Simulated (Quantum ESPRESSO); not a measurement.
## Quantum ESPRESSO run on ScCd3 (P6_3/mmc, 8 atoms in the cell): self-consistent single point

Level of theory: LDA (PZ), GBRV 1.5 ultrasoft (LDA) pseudopotentials (plane waves; Quantum ESPRESSO).

Input as run:

```fortran
&CONTROL
   calculation = 'scf'
   prefix = 'scf'
   outdir = './out'
   pseudo_dir = './'
   tprnfor = .true.
   tstress = .true.
/
&SYSTEM
   ibrav = 4
   celldm(1) = 12.007641442
   celldm(3) = 0.76288482074
   nat = 8
   ntyp = 2
   ecutwfc = 50
   ecutrho = 400
   occupations = 'smearing'
   smearing = 'gaussian'
   degauss = 0.0073499
/
&ELECTRONS
   conv_thr = 1.0d-10
/
ATOMIC_SPECIES
Sc    44.9559  sc_lda_v1.uspp.F.UPF
Cd   112.4140  cd_lda_v1.uspp.F.UPF
ATOMIC_POSITIONS {angstrom}
Sc    0.000000000    3.668581880    1.211875000
Sc    3.177085104    1.834290940    3.635625000
Cd    3.177085104    3.677019618    1.211875000
Cd    0.000000000    1.825853202    3.635625000
Cd   -1.595849848    4.589946219    3.635625000
Cd    4.772934952    0.912926601    1.211875000
Cd    1.581235256    0.912926601    1.211875000
Cd    1.595849848    4.589946219    3.635625000
K_POINTS {automatic}
4 4 5  0 0 0
```

Output (repeated stretches shortened):

```
     G-vector sticks info
     --------------------
     sticks:   dense  smooth     PW     G-vecs:    dense   smooth      PW
     Sum        3985    1981    559               154595    54581    8019

     bravais-lattice index     =            4
     lattice parameter (alat)  =      12.0076  a.u.
     unit-cell volume          =    1143.8333 (a.u.)^3
     number of atoms/cell      =            8
     number of atomic types    =            2
     number of electrons       =        94.00
     number of Kohn-Sham states=           56
     kinetic-energy cutoff     =      50.0000  Ry
     charge density cutoff     =     400.0000  Ry
     scf convergence threshold =      1.0E-10
     mixing beta               =       0.7000
     number of iterations used =            8  plain     mixing
     Exchange-correlation= SLA  PZ   NOGX NOGC
                           (   1   1   0   0   0   0   0)

     crystal axes: (cart. coord. in units of alat)
               a(1) = (   1.000000   0.000000   0.000000 )
               a(2) = (  -0.500000   0.866025   0.000000 )
               a(3) = (   0.000000   0.000000   0.762885 )

     reciprocal axes: (cart. coord. in units 2 pi/alat)
               b(1) = (  1.000000  0.577350 -0.000000 )
               b(2) = (  0.000000  1.154701  0.000000 )
               b(3) = (  0.000000 -0.000000  1.310814 )

     ./sc_lda_v1.uspp.F.UPF
     Pseudo is Ultrasoft + core correction, Zval = 11.0
     Using radial grid of  849 points,  6 beta functions with:
     Q(r) pseudized with  6 coefficients,  rinner =    1.200   1.200   1.200
                                                       1.200   1.200

     ./cd_lda_v1.uspp.F.UPF
     Pseudo is Ultrasoft + core correction, Zval = 12.0
     Using radial grid of  889 points,  6 beta functions with:
     Q(r) pseudized with  6 coefficients,  rinner =    1.000   1.000   1.000
                                                       1.000   1.000

     atomic species   valence    mass     pseudopotential
     Sc               11.00    44.95590     Sc( 1.00)
     Cd               12.00   112.41400     Cd( 1.00)

     24 Sym. Ops., with inversion, found (12 have fractional translation)

   Cartesian axes

     site n.     atom                  positions (alat units)
         1        Sc     tau(   1) = (   0.0000000   0.5773503   0.1907212  )
         2        Sc     tau(   2) = (   0.5000000   0.2886751   0.5721636  )
         3        Cd     tau(   3) = (   0.5000000   0.5786782   0.1907212  )
         4        Cd     tau(   4) = (   0.0000000   0.2873472   0.5721636  )
         5        Cd     tau(   5) = (  -0.2511500   0.7223518   0.5721636  )
         6        Cd     tau(   6) = (   0.7511500   0.1436736   0.1907212  )
         7        Cd     tau(   7) = (   0.2488500   0.1436736   0.1907212  )
         8        Cd     tau(   8) = (   0.2511500   0.7223518   0.5721636  )

     number of k points=    12  Gaussian smearing, width (Ry)=  0.0073
                       cart. coord. in units 2pi/alat
        k(    1) = (   0.0000000   0.0000000   0.0000000), wk =   0.0250000
        k(    2) = (   0.0000000   0.0000000   0.2621628), wk =   0.0500000
        k(    3) = (   0.0000000   0.0000000   0.5243255), wk =   0.0500000
   [... 9 lines left out ...]

     Dense  grid:   154595 G-vectors     FFT dimensions: (  80,  80,  60)

     Smooth grid:    54581 G-vectors     FFT dimensions: (  60,  60,  48)

     Initial potential from superposition of free atoms

     starting charge      90.9957, renormalised to      94.0000

     negative rho (up, down):  1.243E-01 0.000E+00

     Self-consistent Calculation

     iteration #  1     ecut=    50.00 Ry     beta= 0.70
     Davidson diagonalization with overlap
     ethr =  1.00E-02,  avg # of iterations =  2.0

     negative rho (up, down):  1.179E-01 0.000E+00

     total energy              =    -875.39564568 Ry
     estimated scf accuracy    <       1.08234808 Ry

     iteration #  2     ecut=    50.00 Ry     beta= 0.70
     Davidson diagonalization with overlap
     ethr =  1.15E-03,  avg # of iterations =  5.6

     negative rho (up, down):  1.198E-01 0.000E+00

     total energy              =    -875.24912930 Ry
     estimated scf accuracy    <       2.25857388 Ry

     iteration #  3     ecut=    50.00 Ry     beta= 0.70
     Davidson diagonalization with overlap
     ethr =  1.15E-03,  avg # of iterations =  5.6

     negative rho (up, down):  1.222E-01 0.000E+00

     total energy              =    -875.84501786 Ry
     estimated scf accuracy    <       0.59884468 Ry

   [... 8 blocks of this kind left out ...]

     iteration # 12     ecut=    50.00 Ry     beta= 0.70
     Davidson diagonalization with overlap
     ethr =  4.42E-12,  avg # of iterations =  5.7

     negative rho (up, down):  1.239E-01 0.000E+00

     total energy              =    -875.89384164 Ry
     estimated scf accuracy    <          3.7E-10 Ry

     iteration # 13     ecut=    50.00 Ry     beta= 0.70
     Davidson diagonalization with overlap
     ethr =  3.89E-13,  avg # of iterations =  6.8

     negative rho (up, down):  1.239E-01 0.000E+00

     End of self-consistent calculation

          k = 0.0000 0.0000 0.0000 (  6807 PWs)   bands (ev):

   -38.1217 -38.1207 -17.0907 -17.0835 -17.0127 -17.0127 -17.0041 -17.0041
     1.9543   1.9596   2.0084   2.0084   2.0798   2.2583   2.2606   2.2606
     2.2920   2.2920   2.3039   2.4733   2.4733   2.6853   2.7250   2.7250
     2.7740   2.8395   2.8395   2.8980   2.8980   2.9409   2.9409   3.0432
     3.0890   3.0890   3.1728   3.1728   3.2356   3.3374   3.4279   8.2176
     8.2176   8.4648   8.6803   8.8815   8.8815   9.9819  12.0933  12.0933
    12.1220  12.1220  12.2499  13.0377  13.0377  13.2396  13.7004  13.7004

          k = 0.0000 0.0000 0.2622 (  6831 PWs)   bands (ev):

   -38.1216 -38.1208 -17.0912 -17.0854 -17.0117 -17.0117 -17.0048 -17.0048
     1.9058   1.9840   2.0612   2.0612   2.1346   2.1346   2.1402   2.3525
     2.3589   2.3589   2.3946   2.4124   2.4124   2.4767   2.8244   2.8244
     2.8355   2.8355   2.8746   2.8762   2.8762   2.9458   2.9458   2.9768
     2.9768   3.2093   3.3032   3.3078   3.3078   3.3310   3.3406   7.5275
     8.4189   8.4189   9.0291   9.1003   9.1003   9.7386  11.5049  11.5049
    11.6064  11.6064  13.0256  13.0256  13.1149  13.1682  13.6749  13.6749

   [... 10 blocks of this kind left out ...]

     the Fermi energy is    11.3546 ev

!    total energy              =    -875.89384164 Ry
     estimated scf accuracy    <          4.9E-11 Ry
     smearing contrib. (-TS)   =      -0.00287820 Ry
     internal energy E=F+TS    =    -875.89096343 Ry

     The total energy is F=E-TS. E is the sum of the following terms:
     one-electron contribution =    -168.32920810 Ry
     hartree contribution      =     162.54768372 Ry
     xc contribution           =    -260.11285785 Ry
     ewald contribution        =    -609.99658120 Ry

     convergence has been achieved in  13 iterations

     negative rho (up, down):  1.239E-01 0.000E+00

     Forces acting on atoms (cartesian axes, Ry/au):

     atom    1 type  1   force =     0.00000000    0.00000000    0.00000000
     atom    2 type  1   force =     0.00000000    0.00000000    0.00000000
     atom    3 type  2   force =    -0.00000000   -0.00183512   -0.00000000
     atom    4 type  2   force =     0.00000000    0.00183512    0.00000000
     atom    5 type  2   force =     0.00158926   -0.00091756   -0.00000000
     atom    6 type  2   force =    -0.00158926    0.00091756    0.00000000
     atom    7 type  2   force =     0.00158926    0.00091756   -0.00000000
     atom    8 type  2   force =    -0.00158926   -0.00091756    0.00000000

     Total force =     0.004495     Total SCF correction =     0.000056

     negative rho (up, down):  1.239E-01 0.000E+00
          total   stress  (Ry/bohr**3)                   (kbar)     P=      -60.09
  -0.00040395  -0.00000000   0.00000000          -59.42       -0.00        0.00
  -0.00000000  -0.00040395   0.00000000           -0.00      -59.42        0.00
   0.00000000   0.00000000  -0.00041747            0.00        0.00      -61.41

   JOB DONE.
```

The run converged in 13 iterations.

The starting cell comes from a database of computed structures (which also holds hypothetical and non-ambient phases and stackings), without a prior relaxation at this level. With a pressure of about -6 GPa the cell is away from its equilibrium volume at this level.

Cost on one core of a shared machine: roughly 2 min.
